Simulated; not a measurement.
## Ag: biaxial strain +1.00 %, plane normal [001], relaxed out of plane

The reference is Ag in the fcc (Cu type) structure (space group Fm-3m, No. 225; a = 4.148 Å; relaxed with 0.1 eV smearing). Axes: x, y, z lie along the cube axes.

One thing is altered: biaxial strain +1.00 %, plane normal [001], relaxed out of plane (Cartesian); in-plane vectors clamped, the third vector and the atoms free.

Level of theory: plane-wave PAW DFT at the PBE level (unnamed code 420 eV), scalar-relativistic without spin-orbit coupling. k-mesh 27×27×27 (Γ-centred); smearing 0.1 eV (Fermi–Dirac).

```json
[
 {"quantity": "space group", "base": "Fm-3m (No. 225)", "changed": "I4/mmm (No. 139)", "shift": "–"},
 {"quantity": "energy relative to the base (free energy F)", "base": "0 meV/atom", "changed": "+0.7 meV/atom", "shift": "+0.7 meV/atom"},
 {"quantity": "pressure (mean of the normal stresses, compression positive)", "base": "0.0 GPa", "changed": "-0.4 GPa", "shift": "-0.4 GPa"},
 {"quantity": "band gap", "base": "zero", "changed": "zero", "shift": "–"},
 {"quantity": "out-of-plane strain", "base": "–", "changed": "-1.50 %", "shift": "–"},
 {"quantity": "ratio −ε⊥/ε∥", "base": "–", "changed": "1.50", "shift": "–"},
 {"quantity": "mean in-plane stress (compression positive)", "base": "–", "changed": "-0.6 GPa", "shift": "–"}
]
```

Final structure (turned so that z lies along the plane normal):

```xyz
1
Lattice="2.9626 0.0000 0.0000 0.0000 2.9626 0.0000 1.4813 -1.4813 2.0431" Properties=species:S:1:pos:R:3 pbc="T T T"
Ag     0.0000     0.0000     0.0000
```

Stability against distortions was not tested.
